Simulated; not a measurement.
Start of a relaxation of Ir-slab on HfO2(111)-slab (a run towards one local minimum of the spacing) (layers strained to one cell):

```
CELL_PARAMETERS angstrom
      6.89994     0.00000     0.00000
     -3.44997     5.97553     0.00000
      0.00000     0.00000    34.15400
ATOMIC_POSITIONS crystal
  O  0.00000 0.00000 0.26351
  O  0.00000 0.50000 0.26351
  O  0.50000 0.00000 0.26351
  O  0.50000 0.50000 0.26351
  Hf 0.16667 0.33333 0.28489
  Hf 0.16667 0.83333 0.28489
  Hf 0.66667 0.33333 0.28489
  Hf 0.66667 0.83333 0.28489
  O  0.33333 0.16667 0.30628
  O  0.33333 0.66667 0.30628
  O  0.83333 0.16667 0.30628
  O  0.83333 0.66667 0.30628
  O  0.16667 0.33333 0.34905
  O  0.16667 0.83333 0.34905
  O  0.66667 0.33333 0.34905
  O  0.66667 0.83333 0.34905
  Hf 0.33333 0.16667 0.37043
  Hf 0.33333 0.66667 0.37043
  Hf 0.83333 0.16667 0.37043
  Hf 0.83333 0.66667 0.37043
  O  0.00000 0.00000 0.39181
  O  0.00000 0.50000 0.39181
  O  0.50000 0.00000 0.39181
  O  0.50000 0.50000 0.39181
  O  0.33333 0.16667 0.43458
  O  0.33333 0.66667 0.43458
  O  0.83333 0.16667 0.43458
  O  0.83333 0.66667 0.43458
  Hf 0.00000 0.00000 0.45597
  Hf 0.00000 0.50000 0.45597
  Hf 0.50000 0.00000 0.45597
  Hf 0.50000 0.50000 0.45597
  O  0.16667 0.33333 0.47735
  O  0.16667 0.83333 0.47735
  O  0.66667 0.33333 0.47735
  O  0.66667 0.83333 0.47735
  Ir 0.00000 0.00000 0.54176
  Ir 0.14286 0.42857 0.54176
  Ir 0.28571 0.85714 0.54176
  Ir 0.42857 0.28571 0.54176
  Ir 0.57143 0.71429 0.54176
  Ir 0.71429 0.14286 0.54176
  Ir 0.85714 0.57143 0.54176
  Ir 0.19048 0.23809 0.60668
  Ir 0.33333 0.66667 0.60668
  Ir 0.47619 0.09524 0.60668
  Ir 0.61905 0.52381 0.60668
  Ir 0.76190 0.95238 0.60668
  Ir 0.90476 0.38095 0.60668
  Ir 0.04762 0.80952 0.60668
  Ir 0.23810 0.04762 0.67159
  Ir 0.38095 0.47619 0.67159
  Ir 0.52381 0.90476 0.67159
  Ir 0.66667 0.33333 0.67159
  Ir 0.80952 0.76190 0.67159
  Ir 0.95238 0.19048 0.67159
  Ir 0.09524 0.61905 0.67159
  Ir 0.00000 0.00000 0.73650
  Ir 0.14286 0.42857 0.73650
  Ir 0.28571 0.85714 0.73650
  Ir 0.42857 0.28571 0.73650
  Ir 0.57143 0.71429 0.73650
  Ir 0.71429 0.14286 0.73650
  Ir 0.85714 0.57143 0.73650
```

Calculation: PBE+D3(BJ) (plane waves to 420 eV, PAW). Spin–orbit coupling is left out. Its k-point mesh 6×6×1, Fermi–Dirac width 0.05 eV. A dipole correction is on.

Held fixed: the whole cell; x and y of atoms 51, 52, 53, 54, 55, 56, 57, 58, 59, 60, 61, 62, 63, 64 are held; free forces relaxed under 0.02 eV/Å.

Task: What does it relax into, and how much energy is released?

Result: The energy falls by 3.497 eV, and the end has space group P3, which the start had and the run cannot lower; the largest move of an atom within the cell is 0.643 Å (O1).

```
CELL_PARAMETERS angstrom
      6.89994     0.00000     0.00000
     -3.44997     5.97553     0.00000
      0.00000     0.00000    34.15400
ATOMIC_POSITIONS crystal
  O  0.00000 0.00000 0.24469
  O  0.98049 0.49025 0.24868
  O  0.50976 0.01951 0.24868
  O  0.50975 0.49024 0.24868
  Hf 0.16573 0.33145 0.27305
  Hf 0.16572 0.83427 0.27305
  Hf 0.66667 0.33333 0.27328
  Hf 0.66855 0.83428 0.27305
  O  0.30736 0.15368 0.29915
  O  0.33333 0.66667 0.28860
  O  0.84632 0.15368 0.29915
  O  0.84632 0.69264 0.29915
  O  0.18280 0.36559 0.34099
  O  0.18279 0.81720 0.34099
  O  0.66667 0.33333 0.33533
  O  0.63441 0.81721 0.34099
  Hf 0.33142 0.16603 0.36225
  Hf 0.33333 0.66667 0.36749
  Hf 0.83397 0.16539 0.36225
  Hf 0.83461 0.66858 0.36225
  O  0.00000 0.00000 0.37620
  O  0.96570 0.48223 0.39018
  O  0.51653 0.03430 0.39018
  O  0.51777 0.48347 0.39018
  O  0.28895 0.14631 0.43596
  O  0.33333 0.66667 0.42670
  O  0.85369 0.14264 0.43596
  O  0.85736 0.71105 0.43596
  Hf 0.00000 0.00000 0.47050
  Hf 0.99600 0.49925 0.45291
  Hf 0.50325 0.00400 0.45291
  Hf 0.50075 0.49675 0.45291
  O  0.18133 0.38036 0.48324
  O  0.19903 0.81867 0.48324
  O  0.66667 0.33333 0.46989
  O  0.61964 0.80097 0.48324
  Ir 0.00000 0.00000 0.54960
  Ir 0.14105 0.42542 0.54588
  Ir 0.28437 0.85895 0.54588
  Ir 0.42945 0.28604 0.54995
  Ir 0.57458 0.71563 0.54588
  Ir 0.71396 0.14341 0.54995
  Ir 0.85659 0.57055 0.54995
  Ir 0.19071 0.23805 0.61514
  Ir 0.33333 0.66667 0.61192
  Ir 0.47489 0.09342 0.61396
  Ir 0.61853 0.52511 0.61396
  Ir 0.76195 0.95266 0.61514
  Ir 0.90658 0.38147 0.61396
  Ir 0.04734 0.80929 0.61514
  Ir 0.23810 0.04762 0.68026
  Ir 0.38095 0.47619 0.68018
  Ir 0.52381 0.90476 0.68018
  Ir 0.66667 0.33333 0.68007
  Ir 0.80952 0.76190 0.68026
  Ir 0.95238 0.19048 0.68026
  Ir 0.09524 0.61905 0.68018
  Ir 0.00000 0.00000 0.74609
  Ir 0.14286 0.42857 0.74575
  Ir 0.28571 0.85714 0.74575
  Ir 0.42857 0.28571 0.74610
  Ir 0.57143 0.71429 0.74575
  Ir 0.71429 0.14286 0.74610
  Ir 0.85714 0.57143 0.74610
```
